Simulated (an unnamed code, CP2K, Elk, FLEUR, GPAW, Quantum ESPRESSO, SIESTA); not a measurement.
# SiC (P6_3mc, 4 atoms in the cell) computed with different codes at matched settings

Self-consistent single point.

```
CELL_PARAMETERS angstrom
      3.02065     0.00000     0.00000
     -1.51032     2.61596     0.00000
      0.00000     0.00000     4.95847
ATOMIC_POSITIONS crystal
  Si 0.33333 0.66667 0.49960
  Si 0.66667 0.33333 0.99960
  C  0.33333 0.66667 0.87540
  C  0.66667 0.33333 0.37540
```

Shared settings, as the unnamed code writes them: kpoints.mp_grid.grid = 13 13 7; scf.occupations.method = fixed. Potentials and cutoffs stand in the table.

```tsv
code	model	largest force (eV/Å)	gap on the mesh (eV)	cutoff
FLEUR	LDA (Perdew-Zunger), all-electron FLAPW (FLEUR), scalar-relativistic valence	–	2.164	Kmax 4.6 1/bohr
CP2K	LDA (Pade form), GPW, DZVP-MOLOPT-SR-GTH basis, GTH-PADE potentials (GTH_POTENTIALS)	0.021	2.255	grid 400 Ry
Quantum ESPRESSO	LDA (PZ), GBRV 1.5 ultrasoft (LDA) pseudopotentials	0.009	2.166	40 Ry
GPAW	LDA (Perdew-Wang 92), GPAW PAW datasets LDA (gpaw-data 1.0.1)	0.013	2.161	950 eV
Elk	LDA (PW92), all-electron FP-LAPW, Elk's shipped species files, default APW+lo basis	–	2.190	rgkmax 7
SIESTA	LDA PW92, numerical atomic orbitals DZP, PseudoDojo LDA standard norm-conserving potentials (rewritten from UPF to PSML)	0.061	2.157	grid 300 Ry
unnamed code	LDA (PW92), default PAW files made with PBE	0.008	2.167	420 eV
```

A dash marks a value that a program does not give, or that is left out as unsure.

Gaps are read on the mesh.

The spread over the programs that give each value: largest force within 0.053 eV/Å; gap on the mesh within 0.098 eV.

CP2K and SIESTA use small atom-centred bases, whose incompleteness enters pressures, forces and empty levels differently from a plane-wave cutoff. FLEUR and Elk treat all electrons, but the usual bases taken here (sphere radii, linearisation, local orbitals, empty states) were not tested for convergence, so the values are no reference for the others. The same LDA comes in different parametrisations, which differ slightly. In the pressure, CP2K (by 1.31) and SIESTA (by 1.73) lie more than 1 GPa from the median of the plane-wave programs.

The starting cell comes from a database of computed structures (which also holds hypothetical and non-ambient phases and stackings), without a prior relaxation at this level. Its lattice was rescaled by a random factor within 2.5 % of one.

Left out of this page: ABINIT (with a known weakness of the program).

Keys are those of the unnamed code.
